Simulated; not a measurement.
**A constructed model of the (111) surface of fcc Ir, (√3x√3)R30° layer of N, one a cell, on the site that continues the host's stacking (bottom of the slab: a bare face, its two planes held)**

Method: PBE (plane waves to 420 eV, PAW).

Slab: 19 atoms, 12.8 Å thick at the start with caps and adatoms (thin: gaps and levels are the slab's own); k 9x9x1, smearing 0.1 eV, dipole-corrected; 6 atoms held, the rest relaxed; symmetry of the start imposed; no spin, no spin-orbit, no U. It is one candidate, not shown to be the stable structure of the face.

```json
{
 "work_function_of_the_top_face": "6.02 eV",
 "energy_released_by_relaxation": "1.06 eV",
 "cost": "very roughly 6 core-minutes"
}
```
